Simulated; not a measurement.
**Zr₂BS (space group P6_3/mmc, No. 194; the known MAX-phase boride Zr₂SB; cell and positions relaxed from a generated start)**

```
Zr2BS
1.0
    3.48145     0.00000     0.00000
   -1.74073     3.01502     0.00000
    0.00000     0.00000    12.18548
Zr B S
4 2 2
Direct
  0.33333   0.66667   0.39348
  0.66667   0.33333   0.60652
  0.66667   0.33333   0.89348
  0.33333   0.66667   0.10652
  0.00000   0.00000   0.50000
  0.00000   0.00000   0.00000
  0.66667   0.33333   0.25000
  0.33333   0.66667   0.75000
```

Level of theory: PBEsol, spin-orbit coupling left out. Γ-centred 15×15×4 mesh, Fermi–Dirac width 0.05 eV.

- Volume per atom: 15.99 Å³
- Density: 5.85 g/cm³
- Band gap: zero
- Total energy: -2325.005 eV/atom (σ→0; compares only within this code and set-up)

Stability against distortions was not tested. The final runs are not spin-polarised.
